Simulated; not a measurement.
Symmetric slabs, relaxed from ideal cuts in 1x1 cells, of elemental solids: surface energy (J/m²) by functional, in the program (plane waves, PAW). All structures are PBE's; the other columns are single points with references at the same level. No spin-orbit coupling, Hubbard U or dispersion. The rows are a random draw from the class, without slabs that broke up, higher cuts of a face and adsorbates that left their site.

| system | PBE (J/m²) | r2SCAN (J/m²) |
|---|---|---|
| hcp Re (10-12), ideal cut with outer spacing 0.55 Å | 3.41 | 3.61 |
| hcp Sc (10-12), ideal cut with outer spacing 0.64 Å | 1.24 | 1.31 |
| hcp Lu (10-12), ideal cut with outer spacing 1.35 Å | 1.21 | 1.34 |
| fcc Ag (210), ideal cut with outer spacing 0.93 Å | 0.92 | 1.10 |
| hcp Be (20-23), ideal cut with outer spacing 0.13 Å | 2.18 | 2.25 |
| hcp Ti (21-32), ideal cut with outer spacing 0.30 Å | 2.04 | 2.23 |
| hcp Hf (21-32), ideal cut with outer spacing 0.32 Å | 1.92 | ? |
| fcc La (311), ideal cut with outer spacing 1.59 Å | 0.83 | 0.85 |

**Question.** Fit a straight line y = a·x + b by least squares to the 7 complete rows (x: PBE (J/m²); y: r2SCAN (J/m²)).

**Answer.** the means are x̄ = 1.6900 and ȳ = 1.8129; Σ(x − x̄)² = 5.0864 and Σ(x − x̄)(y − ȳ) = 5.2815, so a = 1.038 and b = ȳ − a·x̄ = 0.058. The largest residual is 0.087.

**Question.** What does the line predict for the withheld row, hcp Hf (21-32), ideal cut with outer spacing 0.32 Å, and what did the calculation give?

**Answer.** the line gives 2.05; the calculation gave 2.12, a miss of 0.07, of the size of the fitted rows' scatter and rounding.

The program is an electronic-structure code.
